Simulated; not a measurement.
MoSi2, response to strain

Consider MoSi₂ (space group I4/mmm, No. 139; a = 3.2168 Å, c = 7.8746 Å; relaxed with 0.1 eV smearing). Axes: x, y, z lie along a, b, c of the conventional cell.

Strains are applied to the cell and any free atomic positions relax; under biaxial strain the out-of-plane vector relaxes too; under stress the whole cell relaxes.

Level of theory: PBE, PAW, 420 eV (no SOC).

Notes on the quantities. pressure: mean of the normal stresses; energy relative to the base: free energy F.

```csv
case,pressure,shortest interatomic distance,energy relative to the base,space group
base,0.0 GPa,2.597 Å,0 meV/atom,I4/mmm (No. 139)
"biaxial strain +0.60 %, plane normal [001]",-1.8 GPa,2.591 Å,+1.4 meV/atom,I4/mmm (No. 139)
"biaxial strain +0.99 %, plane normal [001]",-3.0 GPa,2.586 Å,+3.8 meV/atom,I4/mmm (No. 139)
"biaxial strain +1.48 %, plane normal [001]",-4.4 GPa,2.581 Å,+8.4 meV/atom,I4/mmm (No. 139)
isotropic strain −3.12 %,24.1 GPa,2.536 Å,+85 meV/atom,I4/mmm (No. 139)
isotropic strain −0.81 %,5.3 GPa,2.582 Å,+5.3 meV/atom,I4/mmm (No. 139)
uniaxial strain ε_xx = −1.64 %,3.4 GPa,2.601 Å,+4.6 meV/atom,Immm (No. 71)
uniaxial strain ε_xx = +2.38 %,-4.3 GPa,2.593 Å,+9.0 meV/atom,Immm (No. 71)
tensor shear ε_yz = +0.98 %,0.1 GPa,2.598 Å,+3.1 meV/atom,C2/m (No. 12)
"uniaxial stress, 1 GPa tension along z",–,2.603 Å,+0.1 meV/atom,I4/mmm (No. 139)
```

Beyond what the load breaks, stability against distortions was not tested. The final runs are not spin-polarised.
